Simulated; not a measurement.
# Response to strain in CdS

The reference is CdS in the zinc blende structure (space group F-43m, No. 216; a = 5.878 Å). Axes: x, y, z lie along the cube axes.

Strains are applied to the cell and any free atomic positions relax.

The values are results of r2SCAN/PAW, no spin-orbit coupling, not measurements.

Candidates:
(a) uniaxial strain ε_zz = −2.00 %
(b) uniaxial strain ε_zz = −2.50 %
(c) uniaxial strain ε_zz = −1.00 %

Notes on the quantities. energy relative to the base: free energy F.

### Question
Order them by energy relative to the base, lowest first.

### Answer
(c) uniaxial strain ε_zz = −1.00 % (+0.6 meV/atom), (a) uniaxial strain ε_zz = −2.00 % (+2.4 meV/atom), (b) uniaxial strain ε_zz = −2.50 % (+3.7 meV/atom)

Stability against distortions was not tested.
